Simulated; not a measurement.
## Converging the k-point mesh at a smearing width of 0.02 eV: Co (Fm-3m, 1 atom in the cell)

```
CELL_PARAMETERS angstrom
      0.00000     1.76544     1.76544
      1.76544     0.00000     1.76544
      1.76544     1.76544     0.00000
ATOMIC_POSITIONS crystal
  Co 0.00000 0.00000 0.00000
```
Moments meant for the start (each program seeds them in its own way; μB, in the order of the atoms Co): 3.0.

Computed with PBE (plane waves, PAW).

Base settings: basis.ecutwfc = 420 eV; kpoints.mp_grid.grid = 16 16 16; hamiltonian.xc = pbe; hamiltonian.pseudopotentials = {kind: paw} (the program's default PAW files); magnetization.spin_polarized = true; scf.occupations.method = gaussian; scf.occupations.width = 0.1 eV.

In this ladder: scf.occupations.width = 0.02 eV.

Only quantities that move along the ladder and can be compared are tabulated.

The count of work is k-points × plane waves × bands × iterations; it is no time. 

The starting cell comes from a database of computed structures (which also holds hypothetical and non-ambient phases and stackings), without a prior relaxation at this level. Its lattice was rescaled by up to half a per cent. With one magnetic atom in the cell only a parallel order is possible. The program's pressure includes its estimate of the finite-basis (Pulay) stress.

Steps (kpoints.mp_grid.grid): 6 6 6; 7 7 7; 8 8 8; 10 10 10; 12 12 12; 14 14 14; 17 17 17; 21 21 21; 31 31 31; 38 38 38.

**Question.** What is the coarsest kpoints.mp_grid.grid that holds the net moment within 0.05 μB/atom of the last step, with all finer ones?

**Answer.** 14 14 14, at 0.080 of the last step's count of work; the step before is off by 0.056 μB/atom.

**Question.** What is the coarsest kpoints.mp_grid.grid that holds the pressure within 0.5 GPa of the last step, with all finer ones?

**Answer.** 14 14 14, at 0.080 of the last step's count of work; the step before is off by 1.1 GPa.

**Question.** What is the coarsest kpoints.mp_grid.grid that holds the free energy within 5 meV/atom of the last step, with all finer ones?

**Answer.** 12 12 12, at 0.061 of the last step's count of work; the step before is off by 6.1 meV/atom.

```tsv
kpoints.mp_grid.grid	free energy less the last step's (meV/atom)	pressure (GPa)	net moment (μB/atom)	count of work / last
6 6 6	-44.45	-3.14	1.639	0.0099
7 7 7	27.50	0.64	1.770	0.017
8 8 8	-7.30	-1.18	1.699	0.020
10 10 10	-6.11	-0.64	1.734	0.033
12 12 12	-0.18	-0.62	1.718	0.061
14 14 14	2.02	-1.31	1.682	0.080
17 17 17	-0.78	-1.55	1.672	0.11
21 21 21	0.10	-1.40	1.679	0.18
31 31 31	0.00	-1.70	1.666	0.50
38 38 38	0.00	-1.74	1.662	1.0
```

Two neighbours can agree and both be off: 10 10 10 and 12 12 12 differ by 0.02 GPa in the pressure, yet lie about 1.1 GPa from the last step.

Keys are those of the program.
